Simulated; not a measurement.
Take CdO in the rock salt structure (space group Fm-3m, No. 225; a = 4.7683 Å) as the base.

The other end (x = 1) is CdSe in the rock salt structure (space group Fm-3m, No. 225; a model cell, its experimental status unchecked): 23.61 Å³/atom, gap zero; this end may not be an ambient phase.

The values are results of DFT with PBE, PAW potentials and a 420 eV plane-wave cutoff, without spin-orbit coupling, earlier PAW set, not measurements.

Modification: a fraction x = 0.5 of the O sites is given to Se, ordered in a cell of 4 atoms (starting symmetry P4/mmm) and relaxed in cell shape and volume with this symmetry kept, which holds every atom on its site.

Tabulated Pauling electronegativity and covalent radius: O 3.44, 0.66 Å; Se 2.55, 1.20 Å.

Starting cell:

```xyz
4
Lattice="0.0000 -2.6486 -2.6486 0.0000 -2.6486 2.6486 -5.2971 0.0000 0.0000" Properties=species:S:1:pos:R:3 pbc="T T T"
O      0.0000     0.0000     0.0000
Se    -2.6486    -2.6486     0.0000
Cd    -2.6486    -2.6486    -2.6486
Cd     0.0000    -2.6486     0.0000
```

Question: What does the calculation give for the mean first-shell distances after the change?

Answer: The mean first-shell distances is O–Cd 2.667 Å (end compound 2.384 Å), Se–Cd 2.667 Å (end compound 2.869 Å). The two are equal because the symmetry of the cell forces it; without that constraint the O–Cd and Se–Cd bonds could take different lengths.

Question: How does this affect the mixing energy?

Answer: The mixing energy comes out as +0.27 eV/atom (to 0.01 eV only: unlike meshes or grids) (against an end that may be hypothetical).

Question: What does the calculation give for the deviation of the volume from the linear after the change?

Answer: The deviation of the volume from the linear (Vegard-type) interpolation is +2.0 %.

Each cell is one ordered arrangement of few atoms, which overstates ordering effects compared with a random alloy. Stability against distortions was not tested. The final runs are not spin-polarised. This is not the structure that CdSe has at room temperature and ambient pressure. A zero or small gap of Cd2SeO, CdO and CdSe can be the functional's error rather than a property of the material.
